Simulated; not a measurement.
zinc blende CdS, (001) cell, strained to HgS (CdS held in this type, which need not be the stable form; held in plane at the lattice of HgS): strain +1.13 and +1.13 % in plane, -1.58 % along the normal after relaxing.

```yaml
crystal:
  lattice:
    - [4.23747, 0.00000, 0.00000]
    - [0.00000, 4.23747, 0.00000]
    - [0.00000, 0.00000, 5.83230]
  atoms:
    - { symbol: Cd, position: [0.00000, 0.00000, 0.00000] }
    - { symbol: S, position: [0.50000, 0.00000, 0.25000] }
    - { symbol: Cd, position: [0.50000, 0.50000, 0.50000] }
    - { symbol: S, position: [0.00000, 0.50000, 0.75000] }
```

Values marked by level come from PBE (plane waves to 420 eV, PAW); r2SCAN (plane waves to 500 eV, PAW); PBE with spin-orbit coupling (plane waves to 420 eV, PAW); HSE06 (plane waves to 420 eV, PAW); HSE06 with spin-orbit coupling (plane waves to 420 eV, PAW). Geometries and values that name no level are of the first. Values not marked SOC have no spin–orbit coupling; PBE gaps are too small against experiment. Its k-point mesh 7×7×5, Fermi–Dirac width 0.01 eV. HSE06 ran on meshes of its own (5×5×4, 4×4×3); its edges and gaps are taken over the mesh and over extra points off it, mostly where PBE has its edges.

All levels ran on one geometry.

```tsv
level	mesh	gap (eV)	valence edge over the mean potential (eV)	conduction edge (eV)
PBE	7×7×5	0.98	0.90	1.88
r2SCAN	7×7×5	1.42	0.63	2.05
HSE06	5×5×4	?	?	?
PBE+SOC	7×7×5	0.97	0.91	1.88
HSE06+SOC	4×4×3	?	?	?
```

Fill in the missing entries.


- HSE06, gap (eV): 1.98
- HSE06, valence edge over the mean potential (eV): 0.26
- HSE06, conduction edge (eV): 2.24
- HSE06+SOC, gap (eV): 1.97
- HSE06+SOC, valence edge over the mean potential (eV): 0.27
- HSE06+SOC, conduction edge (eV): 2.24
